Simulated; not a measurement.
**Os, element substitutions**

Start from Os in the fcc (Cu type) structure (space group Fm-3m, No. 225; a = 3.8205 Å).

Each row replaces one element on all its sites; cell and atoms are relaxed.

All numbers come from PBEsol (plane waves to 420 eV, PAW, without spin-orbit coupling).

| case | density | shortest interatomic distance |
|---|---|---|
| base | 22.66 g/cm³ | 2.702 Å |
| Os → H | 0.57 g/cm³ | 1.604 Å |
| Os → Pt | ___ | ___ |
| Os → S | 3.57 g/cm³ | 2.763 Å |

Problem. What belongs in the blanks?

Solution. 
- Os → Pt, density: 21.54 g/cm³
- Os → Pt, shortest interatomic distance: 2.771 Å

No phonon test of stability was made. As relaxed here, S is a hypothetical phase, not in the database extracts checked. The H row is hypothetical too: a monatomic fcc crystal, whereas solid hydrogen at ambient pressure consists of H₂ molecules. The final runs are not spin-polarised. Pt lies near a magnetic instability that expansion can trigger; it was not tested. This is not the structure that Os has at room temperature and ambient pressure.

The program is a code for electronic structure.
